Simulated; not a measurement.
Take BN in the zinc blende structure (space group F-43m, No. 216; a = 3.606 Å) as the base. Axes: x, y, z lie along the cube axes.

Computed with Kohn–Sham DFT with the PBEsol functional, run with PAW and 420 eV plane waves, spin-orbit coupling left out.

Modification: an isotropic linear strain of +2.00 %, atoms relaxed at fixed cell.

Task: Predict the stress tensor and what it implies for the stiffness.

Result: Stress of the strained cell less that of the base (GPa, compression positive):
```
 -20.53    0.00    0.00
   0.00  -20.53    0.00
   0.00    0.00  -20.53
```

Then B = −ΔP/(ΔV/V₀) with ΔV/V₀ = 0.0612 gives secant stiffness values (nonlinear terms included at this strain): B ≈ 335 GPa.

As a check, the harmonic strain energy −½ V₀ Δσ:ε is 23 meV/atom; the computed energy rise is 24 meV/atom.

No phonon test of stability was made.
